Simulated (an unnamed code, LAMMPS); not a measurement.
# Si well of 12 atomic layers along [001] in random Si0.8Ge0.2, interfaces one step of a layer

Cell 16.58 × 16.58 × 49.45 Å, Si562Ge86, 648 atoms. Prepared with LAMMPS with Tersoff's 1989 multicomponent potential (SiCGe.tersoff): minimisation of the atomic positions in this fixed cell, which is under tension with the potential (pressure -2.7 GPa). 

That structure was relaxed on in the same fixed cell with PBE, support functions at accuracy medium on the grid of 370 eV (unnamed code). Basis: localised support functions (accuracy medium) on a full density matrix. k-points: zone centre alone; occupations: Fermi-Dirac, 0.010 eV; spin polarisation not allowed. Spin-orbit coupling is left out.

Task: What does DFT change in the classical structure at fixed cell?

Result: The energy falls by 0.2 meV an atom over 3 steps; atoms move by 0.009 Å root mean square, 0.03 Å at most.
```tsv
quantity	classical minimum	after DFT steps
4-fold atoms (%)	100.0	100.0
spread of bond angles (°)	0.8	0.9
```
